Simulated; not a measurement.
Pair distribution function (F-Li) of LiF (rock salt), cell Li32F32, started from the crystal [in the run: it stayed crystalline; mean temperature 555 K (target 560 K); density 2.36 g/cm³, volume +11 % from the start crystal's; Γ point only, which a denser mesh shifts by -0.1 GPa in pressure and 0.00 eV/Å in forces], from MD at 555 K. Computed with PBE (plane waves, PAW). Volume per atom 9.12 Å³, mean pressure 0.1 GPa.

(r (Å), g(r)): (1.22, 0.00); (1.26, 0.00); (1.30, 0.00); (1.34, 0.00); (1.38, 0.00); (1.42, 0.00); (1.46, 0.00); (1.50, 0.00); (1.54, 0.00); (1.58, 0.01); (1.62, 0.05); (1.66, 0.13); (1.70, 0.37); (1.74, 0.71); (1.78, 1.35); (1.82, 2.14); (1.86, 3.08); (1.90, 3.67); (1.94, 4.10); (1.98, 4.23); (2.02, 4.41); (2.06, 4.17); (2.10, 3.92); (2.14, 3.35); (2.18, 2.97); (2.22, 2.49); (2.26, 2.09); (2.30, 1.61); (2.34, 1.38); (2.38, 1.00); (2.42, 0.83); (2.46, 0.69); (2.50, 0.48); (2.54, 0.37); (2.58, 0.26); (2.62, 0.17); (2.66, 0.11); (2.70, 0.07); (2.74, 0.04); (2.78, 0.02); (2.82, 0.01); (2.86, 0.02); (2.90, 0.01); (2.94, 0.01); (2.98, 0.02); (3.02, 0.04); (3.06, 0.05); (3.10, 0.07); (3.14, 0.13); (3.18, 0.19); (3.22, 0.26); (3.26, 0.39); (3.30, 0.54); (3.34, 0.70); (3.38, 0.93); (3.42, 1.17); (3.46, 1.35); (3.50, 1.51); (3.54, 1.67); (3.58, 1.77); (3.62, 1.74); (3.66, 1.72); (3.70, 1.60); (3.74, 1.38); (3.78, 1.22); (3.82, 1.02); (3.86, 0.78); (3.90, 0.59); (3.94, 0.47); (3.98, 0.35); (4.02, 0.26); (4.06, 0.18); (4.10, 0.15); (4.14, 0.17)

**Question.** State where the first shell ends and the number of neighbours in it.

**Answer.** first minimum near 2.9 Å (g down to about 0.01); 6.0 Li round each F and 6.0 F round each Li in the shell, from n = 4πρ∫r²g(r)dr.
